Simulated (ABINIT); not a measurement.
# Convergence test for Li₄NO (P4/mmm, 6 atoms in the cell)

```
CELL_PARAMETERS angstrom
      3.28902     0.00000     0.00000
      0.00000     3.28902     0.00000
      0.00000     0.00000     4.90098
ATOMIC_POSITIONS crystal
  Li 0.00000 0.50000 0.26385
  Li 0.00000 0.50000 0.73615
  Li 0.50000 0.00000 0.26385
  Li 0.50000 0.00000 0.73615
  N  0.00000 0.00000 0.00000
  O  0.50000 0.50000 0.50000
```

Level of theory: PBEsol, norm-conserving pseudopotentials (PseudoDojo nc-sr-04 PBEsol standard) (plane waves; ABINIT 10.0.3), without spin polarisation. The cell has an odd number of electrons (23), so a magnetic state may lie lower; none was tried.

The starting cell comes from a database of computed structures (which also holds hypothetical and non-ambient phases and stackings), without a prior relaxation at this level. Its lattice was rescaled by a random factor within 2.5 % of one.

Held fixed: pseudos = [Li.upf, N.upf, O.upf]; ecut = 1143 eV; occopt = 6; tsmear = 0.00499791 Ha; ngkpt = 7 7 5; nshiftk = 1; shiftk = 0 0 0; potentials = PseudoDojo nc-sr-04 PBEsol standard; nband = 17; kptopt = 1; nstep = 80; tolvrs = 1e-10.

ΔF is the free energy per atom less that of the last row (2.5).

```json
[
 {"boxcutmin": "1.2", "ΔF (meV/atom)": "-6.1", "pressure (GPa)": "-1.64", "largest force (eV/Å)": "0.002", "iterations": "13"},
 {"boxcutmin": "1.5", "ΔF (meV/atom)": "-0.01", "pressure (GPa)": "-2.28", "largest force (eV/Å)": "0.001", "iterations": "14"},
 {"boxcutmin": "1.8", "ΔF (meV/atom)": "-0.01", "pressure (GPa)": "-2.28", "largest force (eV/Å)": "0.001", "iterations": "14"},
 {"boxcutmin": "2.5", "ΔF (meV/atom)": "0.00", "pressure (GPa)": "-2.28", "largest force (eV/Å)": "0.001", "iterations": "14"}
]
```

Pressure within 0.2 GPa of the last row: from boxcutmin = 1.5 on; the one before it is off by 0.65 GPa. The value it settles on is -2.3 GPa at this level of theory and with the other settings as held.
